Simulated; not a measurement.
# BP: band gap against strain

BP (zinc blende, F-43m, 11.762 Å³/atom at rest) under an equal strain ε in the (111) plane with the normal axis free, as in a coherent film. PBE in a plane-wave DFT program (PAW, default set), 420 eV, 12×12×12 Γ-centred mesh, Fermi-Dirac smearing 0.05 eV; ions are relaxed within the symmetry of each cell. Gaps are the smallest over the k-mesh and a band path, without spin-orbit coupling; in all rows the valence edge lies at Γ and the conduction edge at about 1.2 Å⁻¹ from Γ.

Here s stands for strain and Eg for gap.

| strain (%) | gap (eV) |
|---|---|
| -2.50 | ? |
| -1.25 | 1.16 |
| -0.83 | 1.19 |
| -0.42 | 1.22 |
| 0.00 | 1.25 |

Fit Eg of the 4 rows that show it with a straight line. Means: s -0.62500, Eg 1.205. About the means, the sum of products is 0.062400 and the sum of squares of s is 0.86530; the slope is their ratio. Least squares gives Eg = 1.250 + 0.0721·s. Residuals (row less fit): 0.000, 0.000, 0.000, 0.000; standard error 0.000 (degrees of freedom: 2). Over these rows the gap moves by 7.2 ± 0.3 eV per unit strain.

Problem. What does the fit predict for Eg at s = -2.50, and how far is the calculated value from it?

Solution. Eg = 1.250 + 0.0721 × (-2.50) = 1.070 eV. The calculation gives 1.03 eV, 0.040 eV below the prediction (18.2 % of the range of Eg in the table). The row lies outside the fitted rows, so this is an extrapolation. The fitted rows scatter only by rounding.

One order more, fitted to all 7 runs of the series, follows each within 0.01, so the miss is the next term of a smooth law. Rows are the converged runs of the series near zero and its far end; series whose fitted rows scatter by over a few per cent of the range, as at a crossing or softening among them, aren't shown in this form. Most that stay on the fit to the last digits aren't either.
